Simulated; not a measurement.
The reference is MoTe$_{2}$ in the 2H-MoS2 type structure (space group P6_3/mmc, No. 194; a = 3.497 Å, c = 13.696 Å; layered, stacked along the Cartesian z axis).

Method: PBE-D3(BJ) (plane waves to 420 eV, PAW, spin-orbit coupling left out).

Before the change:

```
Item                                         Result
-------------------  ------------------------------
Lattice parameter a                         3.497 Å
Band gap                                    0.60 eV
Gap character        indirect, Γ → K–Γ (44 % along)
```

Now apply this change: cell and atoms relaxed at a pressure of 5 GPa.

Q: What happens to the lattice parameter a?

A: The lattice parameter a decreases by 0.0735 Å to 3.423 Å.

Q: What does the calculation give for the band gap after the change?

A: The band gap falls by 0.41 eV, from 0.60 eV to 0.19 eV.

Q: Predict the new gap character.

A: The gap character becomes indirect, K–Γ (87 % along) → K–Γ (44 % along) (base: indirect, Γ → K–Γ (44 % along)).

With Te present, leaving out spin-orbit coupling can change the band edges. Load acts through the strain it causes; cell and atoms are relaxed under it. Whether these cells are dynamically stable was not tested. Competing high-pressure phases were not computed. The D3 term's C6 switches between coordination references near this geometry, which can add small steps to energies. A zero or small gap of MoTe2 under pressure 5 GPa can be the functional's error rather than a property of the material.

The program is an electronic-structure code.
